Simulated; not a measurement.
Consider a 16-atom cell of Be(S,Se) started in the zinc blende structure, site fractions S 0.875, Se 0.125, short-range order -0.14 among the nearest mixed sites (0 is random, a negative value favours unlike neighbours), space group F-43m at the end, an ordered arrangement that its symmetry holds. Its start:

```
CELL_PARAMETERS angstrom
      0.00000     4.91167     4.91167
      4.91167     0.00000     4.91167
      4.91167     4.91167     0.00000
ATOMIC_POSITIONS crystal
  Be 0.99938 0.00185 0.99938
  Be 0.01072 0.99643 0.49643
  Be 0.99938 0.49938 0.99938
  Be 0.99938 0.49938 0.50185
  Be 0.49643 0.99643 0.01072
  Be 0.49643 0.99643 0.49643
  Be 0.50185 0.49938 0.99938
  Be 0.49643 0.51072 0.49643
  S  0.12366 0.12634 0.12366
  S  0.12366 0.12634 0.62634
  S  0.12500 0.62500 0.12500
  S  0.12366 0.62366 0.62634
  S  0.62634 0.12634 0.12366
  Se 0.62500 0.12500 0.62500
  S  0.62634 0.62366 0.12366
  S  0.62634 0.62366 0.62634
```

The mixing enthalpy is taken against the end members in the zinc blende type, relaxed in the same cell and mesh.

Level of theory: PBE (plane waves to 420 eV, PAW). Spin–orbit coupling is left out; PBE gaps are too small against experiment. Its k-point mesh 4×4×4, Fermi–Dirac width 0.01 eV.

```tsv
end member	weight	volume per atom (Å³)	PBE gap (eV)
BeS	0.875	14.47	3.14
BeSe	0.125	17.37	2.68
```

Predict the alloy's volume, bond lengths, mixing enthalpy and gap.

volume per atom: 14.83 Å³
Be–S bonds (within 1.22 times the sum of covalent radii): 2.119 Å on average, from 2.108 to 2.130 (28)
Be–Se bonds (within 1.22 times the sum of covalent radii): 2.190 Å on average, from 2.190 to 2.190 (4)
mixing enthalpy per site of the mixed sublattice: 16 meV
departure of the mean lattice parameter from Vegard's line: under 0.15 %, inside the noise of the relaxations
PBE gap over the mesh and listed points off it: 2.84 eV
